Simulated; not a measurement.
## (CaS)2/(LiBr)18 rock salt (001) superlattice on LiBr

A (001) superlattice of 2 layers of CaS and 18 of LiBr (both in the rock salt type), in-plane lattice that of LiBr; the cell holds Ca2S2Li18Br18.

The numbers are results of PBE (plane waves to 420 eV, PAW), not measurements. Spin–orbit coupling is left out; PBE gaps are too small against experiment. Its k-point mesh 6×6×1, Fermi–Dirac width 0.01 eV.

```
Property                                                                               Result
----------------------------------------------------------------------  ---------------------
period                                                                                55.59 Å
in-plane lattice vector                                                               3.896 Å
strain of bulk CaS held on this lattice, in plane and along the normal  -3.53 %, then +1.44 %
PBE gap of the superlattice over the mesh and listed points off it                    2.67 eV
```

```yaml
crystal:
  lattice:
    - [3.89616, 0.00000, 0.00000]
    - [0.00000, 3.89616, 0.00000]
    - [0.00000, 0.00000, 55.59223]
  atoms:
    - { symbol: Ca, position: [0.00000, 0.00000, 0.00125] }
    - { symbol: S, position: [0.50000, 0.50000, 0.99979] }
    - { symbol: Ca, position: [0.50000, 0.50000, 0.05165] }
    - { symbol: S, position: [0.00000, 0.00000, 0.05311] }
    - { symbol: Li, position: [0.00000, 0.00000, 0.09992] }
    - { symbol: Br, position: [0.50000, 0.50000, 0.10494] }
    - { symbol: Li, position: [0.50000, 0.50000, 0.15587] }
    - { symbol: Br, position: [0.00000, 0.00000, 0.15434] }
    - { symbol: Li, position: [0.00000, 0.00000, 0.20369] }
    - { symbol: Br, position: [0.50000, 0.50000, 0.20427] }
    - { symbol: Li, position: [0.50000, 0.50000, 0.25399] }
    - { symbol: Br, position: [0.00000, 0.00000, 0.25382] }
    - { symbol: Li, position: [0.00000, 0.00000, 0.30332] }
    - { symbol: Br, position: [0.50000, 0.50000, 0.30338] }
    - { symbol: Li, position: [0.50000, 0.50000, 0.35296] }
    - { symbol: Br, position: [0.00000, 0.00000, 0.35294] }
    - { symbol: Li, position: [0.00000, 0.00000, 0.40250] }
    - { symbol: Br, position: [0.50000, 0.50000, 0.40251] }
    - { symbol: Li, position: [0.50000, 0.50000, 0.45208] }
    - { symbol: Br, position: [0.00000, 0.00000, 0.45208] }
    - { symbol: Li, position: [0.00000, 0.00000, 0.50166] }
    - { symbol: Br, position: [0.50000, 0.50000, 0.50166] }
    - { symbol: Li, position: [0.50000, 0.50000, 0.55124] }
    - { symbol: Br, position: [0.00000, 0.00000, 0.55124] }
    - { symbol: Li, position: [0.00000, 0.00000, 0.60082] }
    - { symbol: Br, position: [0.50000, 0.50000, 0.60082] }
    - { symbol: Li, position: [0.50000, 0.50000, 0.65040] }
    - { symbol: Br, position: [0.00000, 0.00000, 0.65039] }
    - { symbol: Li, position: [0.00000, 0.00000, 0.69994] }
    - { symbol: Br, position: [0.50000, 0.50000, 0.69996] }
    - { symbol: Li, position: [0.50000, 0.50000, 0.74958] }
    - { symbol: Br, position: [0.00000, 0.00000, 0.74951] }
    - { symbol: Li, position: [0.00000, 0.00000, 0.79891] }
    - { symbol: Br, position: [0.50000, 0.50000, 0.79908] }
    - { symbol: Li, position: [0.50000, 0.50000, 0.84920] }
    - { symbol: Br, position: [0.00000, 0.00000, 0.84863] }
    - { symbol: Li, position: [0.00000, 0.00000, 0.89702] }
    - { symbol: Br, position: [0.50000, 0.50000, 0.89855] }
    - { symbol: Li, position: [0.50000, 0.50000, 0.95298] }
    - { symbol: Br, position: [0.00000, 0.00000, 0.94796] }
```
